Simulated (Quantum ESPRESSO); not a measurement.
**Relaxation of the atoms of Ti (P-1, 2 atoms in the cell) at several settings**

```yaml
crystal:
  lattice:
    - [2.93573, 0.00000, 0.00000]
    - [-1.46786, 2.54242, 0.00000]
    - [0.00000, 0.00000, 4.64086]
  atoms:
    - { symbol: Ti, position: [0.30838, 0.64346, 0.25201] }
    - { symbol: Ti, position: [0.69162, 0.35654, 0.74799] }
```

Base: Quantum ESPRESSO 7.5 with LDA (PZ), GBRV 1.5 ultrasoft (LDA) pseudopotentials. Its settings: ecutwfc = 50 Ry; ecutrho = 400 Ry; occupations = smearing; smearing = cold; degauss = 0.0147 Ry; potentials = {Ti: ti_lda_v1.4.uspp.F.UPF}; K_POINTS = automatic 9 9 5 0 0 0; conv_thr = 1e-09 Ry; mixing_beta = 0.7. Starting volume 17.32 Å³ per atom.

Each line gives the change from the base single point and the result:

- atoms moved at random; calculation: scf → relax; tprnfor: true → default; tstress: true → default; forc_conv_thr: default → 0.00019 Ry/bohr: largest force (vector length) 0.002 eV/Å; relaxation steps 7; free energy against the base single point -7.0 meV/atom.
- atoms moved at random; calculation: scf → relax; tprnfor: true → default; tstress: true → default; forc_conv_thr: default → 0.0012 Ry/bohr: largest force (vector length) 0.002 eV/Å; relaxation steps 7; free energy against the base single point -7.0 meV/atom.
- atoms moved at random; calculation: scf → relax; tprnfor: true → default; tstress: true → default; forc_conv_thr: default → 0.0039 Ry/bohr: largest force (vector length) 0.002 eV/Å; relaxation steps 7; free energy against the base single point -7.0 meV/atom.

The starting cell comes from a database of computed structures (which also holds hypothetical and non-ambient phases and stackings), without a prior relaxation at this level. Its atoms were displaced at random from the sites of space group no. 194. Spin polarisation is off.
